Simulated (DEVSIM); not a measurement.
Device: Cr/ZrO2/n-Ge capacitor, at 300 K.

| layer (left to right) | material | thickness (nm) | Nd (cm⁻³) |
|---|---|---|---|
| 1 | ZrO2 | 2.10 | - |
| 2 | Ge | 18000 | 1.1e15 |

Metal gate on the left, work function 4.5 eV. Fixed charge at the semiconductor interface 0 cm⁻² (in units of +e); no interface traps.

This is a model device: material constants are rounded textbook-type values typed into the input, and sizes, dopings and lifetimes were drawn at random. Values at 300 K; Nc and Nv go as T^1.5, mobilities as T to minus their exponent, the gap by Varshni's rule with the affinity fixed.

| parameter | ZrO2 | Ge |
|---|---|---|
| gap (eV) | 5.7 | 0.664 |
| affinity (eV) | 2.6 | 4 |
| permittivity | 25 | 16 |
| Nc (cm⁻³) | - | 1.04e19 |
| Nv (cm⁻³) | - | 6e18 |
| Varshni α (eV/K) | - | 0.000477 |
| Varshni β (K) | - | 235 |

DEVSIM, 1D Poisson equation in equilibrium, Boltzmann statistics, complete ionisation; no quantum confinement or tunnelling. Metal contacts follow the ideal Schottky-Mott rule: no Fermi-level pinning, no interface dipoles.

The temperature was swept, all else fixed.

| temperature (K) | minimum of the low-frequency capacitance (μF/cm²) | threshold voltage (band bending 2φF) (V) | flat-band voltage (V) |
|---|---|---|---|
| 250 | 0.0247 | 0.00 | 0.31 |
| 300 | 0.0352 | 0.06 | 0.26 |
| 350 | 0.0635 | 0.12 | 0.22 |
| 400 | 0.143 | 0.17 | 0.19 |
| 450 | 0.265 | 0.18 | 0.19 |
| 500 | 0.439 | 0.20 | 0.20 |

From the first row to the last the minimum of the low-frequency capacitance goes from 0.0247 to 0.439. From the first row to the last the threshold voltage (band bending 2φF) goes from 0.00 to 0.20.
